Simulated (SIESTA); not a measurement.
Worked example: relaxation of cell and atoms of TiTe₂ (P-3m1, 3 atoms in the cell) in SIESTA.

Computed with GGA PBE, numerical atomic orbitals DZP, PseudoDojo PBE standard norm-conserving potentials (rewritten from UPF to PSML) (SIESTA).

```xyz
3
Lattice="3.8242 0.0000 0.0000 -1.9121 3.3119 0.0000 0.0000 0.0000 6.7183" Properties=species:S:1:pos:R:3 pbc="T T T"
Ti     0.0000     0.0000     0.0000
Te     1.9121     1.1040     5.0375
Te     0.0000     2.2079     1.6807
```

Reference input (self-consistent single point, DFT, GGA PBE, numerical atomic orbitals DZP, PseudoDojo PBE standard norm-conserving potentials (rewritten from UPF to PSML)): XC.functional = GGA; XC.authors = PBE; potentials = PseudoDojo PBE standard; PAO.BasisSize = DZP; PAO.EnergyShift = 0.005 Ry; MeshCutoff = 400 Ry; kgrid.MonkhorstPack = 12 12 6; OccupationFunction = FD; ElectronicTemperature = 1160.45 K; MaxSCFIterations = 150; SCF.Mixer.Method = Broyden; SCF.Mixer.Weight = 0.2. This run's input differs from it in these lines:

```diff
@@ -42,2 +42,8 @@
 Diag.ParallelOverK           true
+MD.TypeOfRun                 Broyden
+MD.Steps                     40
+MD.MaxForceTol               0.02 eV/Ang
+MD.VariableCell              true
+MD.MaxStressTol              0.05 GPa
+Target.Pressure              -2 GPa
 WriteForces                  true
```

The program printed (abridged):

```
        iscf     Eharris(eV)        E_KS(eV)     FreeEng(eV)     dDmax    Ef(eV) dHmax(eV)
   scf:    1    -7307.671451    -7315.776229    -7315.801819  1.777368 -4.107118 10.064051
   scf:    2    -7310.539120    -7316.566182    -7316.630201  0.303694 -4.865238  6.085270
   scf:    3    -7317.819281    -7318.158649    -7318.202053  0.150969 -4.545018  1.960364
   scf:    4    -7317.904172    -7318.171540    -7318.223961  0.097050 -4.787921  1.699848
   scf:    5    -7316.229438    -7317.708430    -7317.745335  0.122700 -4.508398  4.471546
   [... 2 lines left out ...]
   scf:    8    -7318.274439    -7318.275014    -7318.322364  0.001795 -4.723931  0.061096
   scf:    9    -7318.275452    -7318.275277    -7318.322467  0.001343 -4.719071  0.001026
   scf:   10    -7318.275283    -7318.275280    -7318.322467  0.000104 -4.718726  0.000737
   scf:   11    -7318.275285    -7318.275282    -7318.322467  0.000036 -4.718648  0.000162
SCF Convergence by DM+H criterion
max |DM_out - DM_in|         :     0.0000360601
max |H_out - H_in|      (eV) :     0.0001624759
SCF cycle converged after 11 iterations

Using DM_out to compute the final energy and forces

siesta: E_KS(eV) =            -7318.2753

siesta: E_KS - E_eggbox =     -7318.2753

siesta: Atomic forces (eV/Ang):
     1   -0.000000    0.000000   -0.000000
   [... lines left out ...]
siesta: Pressure (static):          3.82101189  kBar
siesta: Pressure (total):          3.82101189  kBar
No target stress found, assuming hydrostatic MD.TargetPressure.
Target stress (kBar)
outcell: Cell volume (Ang**3)        :    121.1110
        iscf     Eharris(eV)        E_KS(eV)     FreeEng(eV)     dDmax    Ef(eV) dHmax(eV)
siesta: Pressure (static):         30.65563187  kBar
siesta: Pressure (total):         30.65563187  kBar
outcell: Cell volume (Ang**3)        :    121.1110
siesta: FreeEng =     -7317.870092
   [... lines left out ...]
siesta:      2   -0.009054    0.004858   -1.428783
siesta:      3    0.009863   -0.005603    1.428472
siesta: ----------------------------------------
siesta:    Tot   -0.000104    0.000096   -0.000013

siesta: Stress tensor (static) (eV/Ang**3):
siesta:    -0.009632   -0.001667   -0.000211
siesta:    -0.001667   -0.011562    0.000116
siesta:    -0.000211    0.000116   -0.036207

siesta: Constrained stress tensor (static) (eV/Ang**3):
siesta:    -0.009632   -0.001667   -0.000211
siesta:    -0.001667   -0.011562    0.000116
siesta:    -0.000211    0.000116   -0.036207

siesta: Cell volume =        121.111042 Ang**3

siesta: Pressure (static):
siesta:                Solid            Molecule  Units
siesta:           0.00020839          0.00047580  Ry/Bohr**3
siesta:           0.01913374          0.04368629  eV/Ang**3
siesta:          30.65563187         69.99314508  kBar
```

The relaxation ended unconverged: at the last step forces of 1.43 eV/Å remained, against a threshold of 0.02 eV/Å, so the last geometry is not a relaxed structure.

The starting cell comes from a database of computed structures (which also holds hypothetical and non-ambient phases and stackings), without a prior relaxation at this level. Values carry the incompleteness of an atom-centred basis. One axis had grown by 39 % when the run stopped. The target pressure of -2 GPa pulls the cell apart, and PBE without a dispersion term binds the layers only weakly, so this growth says nothing about the equilibrium spacing at zero pressure.

Cost on one core of a shared machine: roughly 30 min.
